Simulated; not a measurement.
Results of PBE0 form with 20 % exact exchange (PAW) for SrHfN₂ (R-3m, No. 166, 4 atoms in the cell; start mp-9383).

Run with plane-wave cutoff 460 eV, 8×8×8 k mesh, Fermi–Dirac smearing 0.01 eV, scalar-relativistic PAW data made under PBE.

Cell (relaxed with PBEsol):

HfSrN2 is taken in the trigonal space group R-3m, hexagonal axes (No. 166), Pearson symbol hR4. Cell: a = 3.320 Å, b = 3.320 Å, c = 17.583 Å, α = 90.00°, β = 90.00°, γ = 120.00°. Sr on 3a has 6 N at 2.603 Å (octahedral). Hf on 3b is surrounded by 6 N at 2.245 Å (octahedral). N on 6c is surrounded by 3 Hf at 2.245 Å and 3 Sr at 2.603 Å (octahedral). (Neighbours: up to the widest gap in distance over summed covalent radii, below 1.35, at either atom; cation-cation and far metal-metal contacts left out.)
(The calculation used a cell of 4 atoms; values per cell refer to that cell.)

Question: What does this level give for the band gap, smallest direct gap on the k points sampled and Γ–Γ gap?

Answer: 
- band gap: 1.48 eV (on the SCF k mesh)
- smallest direct gap on the k points sampled: 2.12 eV
- Γ–Γ gap: 3.87 eV

Note: cell and atoms aren't relaxed at this level (largest force component 0.04 eV/Å, pressure 3.6 GPa).

Spin–orbit coupling is not included.

Static lattice: no zero-point or thermal effects.

A start named mp-… is a Materials Project structure, which need not be a measured phase.
